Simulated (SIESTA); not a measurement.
**Worked example: self-consistent single point of CuInS₂ (P1, 8 atoms in the cell) in SIESTA**

Method of the run: GGA PBE, numerical atomic orbitals DZP, PseudoDojo PBE standard norm-conserving potentials (rewritten from UPF to PSML) (SIESTA 5.4.2).

The input file:

```
# files in the folder: In.psml Cu.psml S.psml (PseudoDojo PBE standard)
SystemName  CuInS2
SystemLabel cuins2

NumberOfAtoms                8
NumberOfSpecies              3
%block ChemicalSpeciesLabel
  1 49 In
  2 29 Cu
  3 16 S
%endblock ChemicalSpeciesLabel
LatticeConstant              6.797384 Ang
%block LatticeVectors
    -0.406038558    0.406038558    0.818697311
     0.406038558   -0.406038558    0.818697311
     0.406038558    0.406038558   -0.818697311
%endblock LatticeVectors
AtomicCoordinatesFormat      ScaledCartesian
%block AtomicCoordinatesAndAtomicSpecies
     0.000814919   -0.006925800    0.819456243  1
     0.407155570    0.006339480    0.408073944  1
     0.014667737   -0.000697574    0.005290422  2
     0.004877741    0.411980933    0.407232323  2
     0.214233252    0.208102070    1.026035679  3
     0.594466436    0.183164806   -0.202206774  3
     0.180789074    0.199113594    0.203037752  3
    -0.198889055    0.217038166    0.607869654  3
%endblock AtomicCoordinatesAndAtomicSpecies

XC.functional                GGA
XC.authors                   PBE
PAO.BasisSize                DZP
PAO.EnergyShift              0.005 Ry
MeshCutoff                   400 Ry
%block kgrid.MonkhorstPack
    3   0   0  0.0
    0   3   0  0.0
    0   0   4  0.0
%endblock kgrid.MonkhorstPack
OccupationFunction           MP
OccupationMPOrder            0
ElectronicTemperature        116.05 K

MaxSCFIterations             150
SCF.Mixer.Method             Pulay
SCF.Mixer.Weight             0.2
SCF.Mixer.History            8
SCF.DM.Tolerance             1.0E-05
Diag.ParallelOverK           true
WriteForces                  true
```

Output (repeated stretches shortened):

```
reinit: Reading from file input.fdf

reinit: System Name: CuInS2
reinit: System Label: cuins2

coor:   Atomic-coordinates input format  =     Cartesian coordinates
coor:                                          (in units of alat)

siesta: Atomic coordinates (Bohr) and species
siesta:      0.01047  -0.08896  10.52607  1        1
siesta:      5.22999   0.08143   5.24179  1        2
siesta:      0.18841  -0.00896   0.06796  2        3
siesta:      0.06266   5.29198   5.23098  2        4
siesta:      2.75187   2.67311  13.17963  3        5
siesta:      7.63604   2.35279  -2.59739  3        6
siesta:      2.32227   2.55765   2.60806  3        7
siesta:     -2.55477   2.78790   7.80820  3        8

siesta: System type = bulk

initatomlists: Number of atoms, orbitals, and projectors:      8   126   144

siesta: ******************** Simulation parameters ****************************
redata: Spin configuration                          = none
redata: Time-Reversal Symmetry                      = T
redata: Number of Atomic Species                    =        3
redata: Mesh Cutoff                                 =   400.0000 Ry
redata: Net charge of the system                    =     0.0000 |e|
redata: Min. number of SCF Iter                     =        0
redata: Max. number of SCF Iter                     =      150
redata: SCF convergence failure will abort job
redata: SCF mix quantity                            = Hamiltonian
redata: Mix DM or H after convergence               =   F
redata: Recompute H after scf cycle                 =   F
redata: Mix DM in first SCF step                    =   T
redata: No kicks to SCF
redata: DM Mixing Weight for Kicks                  =     0.5000
redata: Require Harris convergence for SCF          =   F
redata: Harris energy tolerance for SCF             =     0.000100 eV
redata: Require DM convergence for SCF              =   T
   [... lines left out ...]
diag: Used triangular part                          = Lower
diag: Absolute tolerance                            =  0.100E-15
diag: Orthogonalization factor                      =  0.100E-05
diag: Memory factor                                 =  1.0000

superc: Internal auxiliary supercell:     5 x     5 x     5  =     125
superc: Number of atoms, orbitals, and projectors:   1000  15750  18000

                        Single-point calculation

superc: Internal auxiliary supercell:     5 x     5 x     5  =     125
superc: Number of atoms, orbitals, and projectors:   1000  15750  18000

outcell: Unit cell vectors (Ang):
       -2.760000    2.760000    5.565000
        2.760000   -2.760000    5.565000
        2.760000    2.760000   -5.565000

outcell: Cell vector modules (Ang)   :    6.797384    6.797384    6.797384
outcell: Cell angles (23,13,12) (deg):    132.0875    132.0875     70.0908
outcell: Cell volume (Ang**3)        :    169.5678
new_DM -- step:     1
Initializing Density Matrix...

Attempting to read DM from file... Failed...
DM filled with atomic data:

InitMesh: MESH = 72 x 72 x 54 = 279936
InitMesh: Mesh cutoff (required, used) =   400.000   409.537 Ry

stepf: Methfessel-Paxton step function
       Using Hermite-Gauss polynomials of order  0
        iscf     Eharris(eV)        E_KS(eV)     FreeEng(eV)     dDmax    Ef(eV) dHmax(eV)
   scf:    1   -13991.446566   -14760.497242   -14760.497846  1.279547 -0.235035 97.613564
   scf:    2   -14928.653767   -15102.917934   -15102.917934  1.884181 -3.659203 33.030125
   scf:    3   -15134.680750   -15119.937033   -15119.937033  0.280488 -5.021156 21.649193
   scf:    4   -15138.336584   -15133.203192   -15133.203192  0.516260 -3.652165  1.437466
   scf:    5   -15132.873141   -15133.178109   -15133.178109  0.057265 -3.788625  2.127365
   scf:    6   -15133.367254   -15133.313582   -15133.313582  0.044477 -3.589891  0.259574
   [... 5 lines left out ...]
   scf:   12   -15133.319782   -15133.319775   -15133.319775  0.000313 -3.679785  0.005831
   scf:   13   -15133.319777   -15133.319776   -15133.319776  0.000126 -3.680600  0.000139
   scf:   14   -15133.319776   -15133.319776   -15133.319776  0.000016 -3.680729  0.000094
   scf:   15   -15133.319776   -15133.319776   -15133.319776  0.000013 -3.680822  0.000080
   scf:   16   -15133.319776   -15133.319776   -15133.319776  0.000002 -3.680832  0.000007
SCF Convergence by DM+H criterion
max |DM_out - DM_in|         :     0.0000019795
max |H_out - H_in|      (eV) :     0.0000072143
SCF cycle converged after 16 iterations

Using DM_out to compute the final energy and forces

siesta: E_KS(eV) =           -15133.3198

siesta: E_KS - E_eggbox =    -15133.3198

siesta: Atomic forces (eV/Ang):
     1   -0.336155    0.612732    0.345555
     2   -0.658629   -0.475557    0.415427
     3   -0.434387   -0.260533   -0.396483
     4   -0.258757   -0.154960   -0.201489
     5    0.697750   -0.401057   -0.409361
     6    1.316233   -0.495678   -0.400432
     7   -0.383287    0.451054    0.232571
     8    0.057679    0.724093    0.413801
   Tot    0.000447    0.000092   -0.000412
   Max    1.316233
   Res    0.501781    sqrt( Sum f_i^2 / 3N )
   Max    1.316233    constrained

Stress tensor Voigt[x,y,z,yz,xz,xy] (kbar):      -37.59      -39.33      -40.00      -18.86       -2.45        2.87
(Free)E + p*V (eV/cell)   -15129.1950
Target enthalpy (eV/cell)   -15133.3198

siesta: Program's energy decomposition (eV):
siesta: Ebs     =     -2173.292202
siesta: Eions   =     19229.144701
siesta: Ena     =      1731.767226
siesta: Ekin    =      7450.196912
siesta: Enl     =     -2464.137203
siesta: Eso     =         0.000000
siesta: Edftu   =         0.000000
siesta: DEna    =        78.422734
siesta: DUscf   =         4.035955
siesta: DUext   =         0.000000
siesta: Ex      =     -2544.336652
siesta: Ec      =      -160.124048
siesta: Exc     =     -2704.460700
siesta: Eharris =    -15133.319776
siesta: Etot    =    -15133.319776
siesta: FreeEng =    -15133.319776

siesta: Atomic forces (eV/Ang):
siesta:      1   -0.336155    0.612732    0.345555
siesta:      2   -0.658629   -0.475557    0.415427
siesta:      3   -0.434387   -0.260533   -0.396483
siesta:      4   -0.258757   -0.154960   -0.201489
siesta:      5    0.697750   -0.401057   -0.409361
siesta:      6    1.316233   -0.495678   -0.400432
siesta:      7   -0.383287    0.451054    0.232571
siesta:      8    0.057679    0.724093    0.413801
siesta: ----------------------------------------
siesta:    Tot    0.000447    0.000092   -0.000412

siesta: Stress tensor (static) (eV/Ang**3):
siesta:    -0.023461    0.001790   -0.001527
siesta:     0.001790   -0.024549   -0.011772
siesta:    -0.001527   -0.011772   -0.024965

siesta: Cell volume =        169.567776 Ang**3

siesta: Pressure (static):
siesta:                Solid            Molecule  Units
siesta:           0.00026494          0.00013319  Ry/Bohr**3
siesta:           0.02432526          0.01222937  eV/Ang**3
siesta:          38.97337009         19.59361171  kBar
```

The run converged in 16 iterations.

The starting cell has typed, rounded lattice constants, without a prior relaxation at this level. Its atoms were displaced at random from the sites of space group no. 122. Values carry the incompleteness of an atom-centred basis. With a pressure of about 4 GPa the cell is away from its equilibrium volume at this level. Forces in this geometry exceed 1 eV/Å.

Cost on one core of a shared machine: roughly 2 min.
